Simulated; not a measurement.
Consider MgS in the rock salt structure (space group Fm-3m, No. 225; a = 5.230 Å). Axes: x, y, z lie along the cube axes.

Structures relaxed with PBE (PAW, no spin-orbit coupling).

Base:

Simulated powder pattern, Cu Kα1, λ = 1.54056 Å (kinematic, ideal powder, no thermal factors, no anomalous dispersion; the 8 strongest lines at most, above 2 %, up to 2θ = 90°):

```csv
2θ (°),I/Imax (%),hkl
29.56,3.7,(111)
34.26,100,(200)
49.24,66,(220)
61.36,22,(222)
72.19,9.8,(400)
82.40,27,(420)
```

Modification: biaxial strain +1.50 %, plane normal [001], relaxed out of plane (Cartesian); in-plane vectors clamped, the third vector and the atoms free.

Question: Where do the lines fall after the change?

Answer: 
Simulated powder pattern, Cu Kα1, λ = 1.54056 Å (kinematic, ideal powder, no thermal factors, no anomalous dispersion; the 8 strongest lines at most, above 2 %, up to 2θ = 90°):

```csv
2θ (°),I/Imax (%),hkl
33.74,100,(200)
34.58,47,(002)
48.47,33,(220)
49.09,64,(202)
60.89,32,(222)
80.93,14,(420)
81.40,13,(402)
82.82,13,(204)
```

The indices refer to the base's conventional cell; one index is shown for lines that coincide. The space group is now I4/mmm (No. 139).

Stability against distortions was not tested.
